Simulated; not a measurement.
Base system: GeS in the GeS type structure (space group Pnma, No. 62; a = 10.6609 Å, b = 3.6812 Å, c = 4.3557 Å; layered, stacked along the Cartesian x axis). Axes: x, y, z lie along a, b, c of the conventional cell.

Structures relaxed with PBE-D3(BJ) (plane waves to 420 eV, PAW, scalar-relativistic without spin-orbit coupling).

Base:

Simulated powder pattern, Cu Kα1, λ = 1.54056 Å (kinematic, ideal powder, no thermal factors, no anomalous dispersion; the 8 strongest lines at most, above 2 %, up to 2θ = 90°):

```tsv
2θ (°)	I/Imax (%)	hkl
26.40	71	(201)
29.46	32	(210)
31.80	47	(011)
32.92	100	(111)
33.60	64	(400)
40.89	29	(311)
46.93	31	(411)
53.92	27	(511)
```

It is then changed as follows: strain tensor (xx, yy, zz, yz, xz, xy) = (+0.88, +0.79, −0.57, +0.83, +0.47, +1.48) %, atoms relaxed at fixed cell.

### Question
How do the reflections move or split?

### Answer

Simulated powder pattern, Cu Kα1, λ = 1.54056 Å (kinematic, ideal powder, no thermal factors, no anomalous dispersion; the 8 strongest lines at most, above 2 %, up to 2θ = 90°):

```json
[
 {"2θ (°)": "26.29", "d (Å)": "3.387", "I/Imax (%)": "54", "hkl": "(201)"},
 {"2θ (°)": "26.53", "d (Å)": "3.357", "I/Imax (%)": "53", "hkl": "(2 0 -1)"},
 {"2θ (°)": "32.00", "d (Å)": "2.794", "I/Imax (%)": "37", "hkl": "(0 1 -1)"},
 {"2θ (°)": "32.35", "d (Å)": "2.765", "I/Imax (%)": "46", "hkl": "(111)"},
 {"2θ (°)": "32.82", "d (Å)": "2.727", "I/Imax (%)": "37", "hkl": "(-1 1 1)"},
 {"2θ (°)": "32.96", "d (Å)": "2.715", "I/Imax (%)": "42", "hkl": "(1 1 -1)"},
 {"2θ (°)": "33.31", "d (Å)": "2.688", "I/Imax (%)": "100", "hkl": "(400)"},
 {"2θ (°)": "49.09", "d (Å)": "1.854", "I/Imax (%)": "36", "hkl": "(020)"}
]
```

The indices refer to the base's conventional cell; one index is shown for lines that coincide. The space group is now P-1 (No. 2).

No phonon test of stability was made. The program warned that a D3 coordination switch lies within reach, so dispersion energies are less smooth here.

The program is a code for electronic structure.
